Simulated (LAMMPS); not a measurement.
LAMMPS 22 Jul 2025, classical MD, Tersoff (GaN.tersoff): GaN, 110592 atoms.

- task: MD, nve
- potential: Tersoff, GaN.tersoff
- copies of the repeat unit: 24×24×24
- shape (slab and sphere leave vacuum in the box): bulk
- temperature: 800 K
- steps: 600
- timestep: 1 fs
- neighbor skin: 2 Å
- neigh_modify: every 1 delay 0 check yes
- thermo: 100
- newton: on (default)
- atom_modify sort (bins of 2 Å where set): 1000 (default)
- comm_style: brick (default)
- box: 76.5 × 132.6 × 124.4 Å
- start: generated wurtzite lattice, warmed in an untimed run
- compared values: energy and forces of the first step, drift over the run

It runs on a single node (Arm Neoverse V2, 96 cores on 1 socket, no SMT, 1 L3 cache group).

Wall times, medians of two to five repeats, each run alone on the node (launch to exit). Processes are pinned to neighbouring cores unless said otherwise. Build: PyPI wheel: MPICH, OPENMP and OPT packages. Other compilers and libraries give other times. Scratch files lie in a memory file system. A preparatory run goes ahead and isn't timed.

Measured:

```json
[
 {"cores": "4", "layout": "4 ranks", "wall time": "39 s"},
 {"cores": "8", "layout": "8 ranks", "wall time": "20 s"},
 {"cores": "16", "layout": "16 ranks", "wall time": "9.9 s"},
 {"cores": "48", "layout": "48 ranks", "wall time": "3.5 s"},
 {"cores": "64", "layout": "64 ranks", "wall time": "2.8 s"}
]
```

Take a serial part s and a parallel part w, T = s + w/p on p cores. What does the fit give for 32 ranks and for 88 ranks, and what is measured?

A fit of relative deviations gives s = 0.34 s and w = 150 core-seconds; it misses the rows shown by at most 2 %.

```csv
cores,layout,fit,measured,measured against fit
32,32 ranks,5.2 s,5.1 s,-1 %
88,88 ranks,2.1 s,2.2 s,+5 %
```

Efficiency, counted from 4 cores, stays above one half up to 88 cores, the most tried. The shortest time, 2.2 s, comes at 88 cores. The share that grows most is that of start and exit outside the program's clock: from 0.60 % of the time on 4 cores to 13 % on 88. The largest part on 88 cores, pair forces (Pair), takes 38 s on 4 and 1.7 s there.
